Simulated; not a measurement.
Consider this model of amorphous C$_{64}$.

```xyz
64
Lattice="8.3233 0.0652 -0.1778 0.0652 8.6768 0.1832 -0.1778 0.1831 8.8147" Properties=species:S:1:pos:R:3 pbc="T T T"
C      5.2233     2.8573     8.2073
C      0.9291     3.2839     7.7435
C      5.8796     6.0442     6.5130
C      1.4079     7.2008     6.2825
C      4.9538     2.4168     6.8864
C      6.5065     6.5350     2.3847
C      7.1133     3.7064     1.7735
C      1.7734     4.8115     5.5952
C      6.4216     0.2389     5.8927
C      1.9221     3.9279     4.5086
C      7.6341     6.0197     3.0823
C      4.4620     1.1220     4.4651
C      4.0147     7.5069     0.8800
C      1.7054     1.9421     3.2751
C      5.8755     4.1262     8.3220
C      1.1633     1.8736     7.2181
C      2.3807     2.5402     4.3960
C      5.3753     8.7739     5.2421
C      1.8188     7.8224     8.7466
C      0.0264     3.1566     1.5073
C      4.8869     1.5693     0.2025
C      3.3341     1.2781     8.6812
C      6.6206     3.4540     3.2878
C      6.9202     4.2718     4.5487
C      3.5334     6.7628     7.2847
C      4.6941     6.5992     6.9393
C      6.6016     6.6588     5.3091
C      6.6001     3.8788     5.8902
C      3.6522     2.0720     6.4975
C      0.7230     3.5792     0.2283
C      5.9207     5.8337     1.2574
C      6.2515     2.5252     6.1646
C      7.4153     7.8423     5.8970
C      4.9671     1.3084     3.1033
C      7.1860     5.6368     4.3832
C      1.2734     4.2370     3.2440
C      5.8161     0.7305     0.9669
C      0.7287     5.6148     2.8233
C      3.4542     1.9115     5.0821
C      1.5966     0.5663     3.2006
C      4.7627     6.5069     0.8644
C      1.0155     3.0319     2.5952
C      6.3216     4.5171     0.8154
C      8.2170     8.3132     0.9028
C      0.3789     8.2246     6.3346
C      2.6634     1.7472     7.4641
C      1.5447     5.5056     7.8984
C      5.3941     0.2444     2.2823
C      1.3125     6.6812     3.8435
C      3.1578     8.4667     0.3794
C      1.5099     8.0126     3.5377
C      1.5073     6.2420     5.2438
C      1.5220     4.4620     6.9957
C      5.7172     7.6114     4.4571
C      1.1616     4.9711     0.3366
C      0.9271     5.9400     1.3219
C      7.0936     1.4137     6.2440
C      5.7131     2.4654     3.3004
C      6.2074     4.7658     6.9743
C      5.7782     7.6370     3.0773
C      0.8992     7.3362     0.8118
C      0.2281     1.0240     6.6201
C      7.1070     0.3244     0.6633
C      2.1307     6.8518     7.6162
```

All values below come from PBE, scalar-relativistic without spin-orbit coupling (plane waves to 420 eV, PAW). In the spin-polarised cell the level spacing at the Fermi energy can part levels of unlike spin.

It comes from a melt-quench run on a machine-learned potential (CHGNet), relaxed afterwards by DFT. The hot cell started wider than the set density and was brought back towards it in steps. It is the lowest in DFT energy of 2 quenches. It is a model cell: composition and starting density were chosen by hand, and all elements were melted together. No dispersion term was used. Its density started from a set value of 2.01 and ended at 2.01 g/cm³. The simulated quench (nominally 820 K/ps over its main leg) is rapid and tends to freeze in more defects than a deposited or slowly cooled glass has. One small periodic cell is one sample of the glass; other quenches scatter about these values. The volume was held where the preparation left it and the shape relaxed, at a PBE pressure of -2.5 GPa (tension). Stress components on the final sampling reach 2.9 GPa. On a 2×2×2 Γ-centred mesh force components of up to 0.39 eV/Å stay, since the relaxation ran on one k-point at (1/4, 1/4, 1/4).

Neighbours within C-C 1.74 Å count as bonded.

Q: Give the coordination numbers, mean bond lengths and angles.

A: 
* **Mean coordination of C**: 2.91 (9 with 2, 52 with 3, 3 with 4)
* **Mean C-C bond**: 1.445 Å (spread 0.069 Å, 93 counted)
* **Bond angle at C**: mean 120.5°, spread 13.6°

Q: Which atoms depart from the most common coordination of their element?

A: C13 has 2 (C41 1.25 Å, C50 1.38 Å); C25 has 2 (C26 1.22 Å, C64 1.44 Å); C26 has 2 (C25 1.22 Å, C3 1.38 Å); C27 has 4 (C35 1.50 Å, C3 1.53 Å, C33 1.55 Å, C54 1.55 Å); C38 has 4 (C11 1.52 Å, C36 1.54 Å, C56 1.55 Å, C49 1.59 Å); C40 has 2 (C51 1.25 Å, C14 1.38 Å); C41 has 2 (C13 1.25 Å, C31 1.40 Å); C44 has 2 (C63 1.25 Å, C61 1.38 Å); C51 has 2 (C40 1.25 Å, C49 1.38 Å); C58 has 2 (C23 1.34 Å, C34 1.39 Å); C63 has 2 (C44 1.25 Å, C37 1.39 Å); C64 has 4 (C25 1.44 Å, C47 1.50 Å, C19 1.52 Å, C4 1.56 Å).
